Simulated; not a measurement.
# Response to strain in LaAlO3

Take LaAlO3 (space group R-3c, No. 167) as the base.

```xyz
10
Lattice="2.6840 1.5496 4.3699 -2.6840 1.5496 4.3699 0.0000 -3.0993 4.3699" Properties=species:S:1:pos:R:3 pbc="T T T"
La     0.0000     0.0000     3.2775
La     0.0000     0.0000     9.8324
Al     0.0000     0.0000     0.0000
Al     0.0000     0.0000     6.5549
O      0.1590     1.5496     7.6474
O     -1.4215    -0.6371     7.6474
O      1.2625    -0.9126     7.6474
O     -0.1590    -1.5496     5.4624
O      1.4215     0.6371     5.4624
O     -1.2625     0.9126     5.4624
```

Cartesian axes are those of the cell as printed.

Strains are applied to the cell and any free atomic positions relax; under stress the whole cell relaxes.

Level of theory: r2SCAN, without spin-orbit coupling.

Notes on the quantities. pressure: mean of the normal stresses, compression positive; energy relative to the base: free energy F.

```json
[
 {"case": "base", "band gap": "4.39 eV", "pressure": "0.00 GPa", "energy relative to the base": "0 meV/atom"},
 {"case": "isotropic strain −2.66 %", "band gap": "4.23 eV", "pressure": "19.28 GPa", "energy relative to the base": "+47 meV/atom"},
 {"case": "uniaxial stress, 5 GPa compression along z", "band gap": "4.39 eV", "pressure": "–", "energy relative to the base": "+2.1 meV/atom"},
 {"case": "tensor shear ε_xz = −1.39 %", "band gap": "4.03 eV", "pressure": "0.14 GPa", "energy relative to the base": "+2.6 meV/atom"},
 {"case": "tensor shear ε_xz = +2.54 %", "band gap": "?", "pressure": "?", "energy relative to the base": "?"}
]
```

**Question.** Complete the table.

**Answer.** 
- tensor shear ε_xz = +2.54 %, band gap: 3.87 eV
- tensor shear ε_xz = +2.54 %, pressure: 0.49 GPa
- tensor shear ε_xz = +2.54 %, energy relative to the base: +9.4 meV/atom

Stability under load was not tested beyond the relaxation.
